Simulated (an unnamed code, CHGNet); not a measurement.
For HgTe (P3₁21, No. 152; start mp-358; cinnabar-type start; HgTe is zinc blende at ambient pressure), the machine-learned potential CHGNet-r²SCAN (trained on r²SCAN data) gives:

| Property | Result |
|---|---|
| lattice parameter a | 4.606 Å |
| c axis length | 11.837 Å |

In this relaxation the Hg atoms moved far from their starting sites (x from 0.316 to 0.046), so the potential ends in another atomic arrangement of the same space group.

What does PBE-D4 (unnamed code, plane waves, PAW) give for the same quantities, relaxed within the same space group?


- lattice constant a: 4.521 Å (shrinks by 1.8 %)
- lattice parameter c: 10.245 Å (falls by 13 %)

Changes are worked out from the printed values. PBE-D4 keeps the Hg atoms near their starting sites (x = 0.349), so the changes compare two different atomic arrangements, not one structure at two levels.

Unless a cell is named, each level is at its own relaxed cell (CHGNet-r²SCAN 36.25, PBE-D4 30.22 Å³/atom).

Levels without +SOC leave out spin–orbit coupling, which shifts energies and cells of such heavy elements.

Caveats: the relaxation could not lower the start's symmetry, so the cell can be a saddle point above a distorted one (CHGNet-r²SCAN, PBE-D4). The unnamed code's density-functional and Hartree–Fock values are scalar-relativistic unless marked +SOC, with PAW data made under PBE.

A start named mp-… is a Materials Project structure, which can be a computed phase never made.
